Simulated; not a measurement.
```
Ti
1.0
    2.93959     0.00000     0.00000
   -1.46979     2.54576     0.00000
    0.00000     0.00000    28.00464
Ti
12
Direct
  0.00000   0.00000   0.00000
  0.33333   0.66667   0.08341
  0.00000   0.00000   0.16704
  0.33333   0.66667   0.25000
  0.00000   0.00000   0.33296
  0.33333   0.66667   0.41659
  0.00000   0.00000   0.50000
  0.66667   0.33333   0.58341
  0.00000   0.00000   0.66704
  0.66667   0.33333   0.75000
  0.00000   0.00000   0.83296
  0.66667   0.33333   0.91659
```

Computed with PBE (plane waves to 420 eV, PAW). No spin–orbit coupling; the runs are not spin-polarised. Its k-point mesh 27×27×4, Fermi–Dirac width 0.1 eV.

### Question
This stack holds a planar fault. Which, and at what energy?

### Answer
2 × I1 fault in 2H of Ti, layers chhhhhchhhhh; about 170 mJ/m² each.
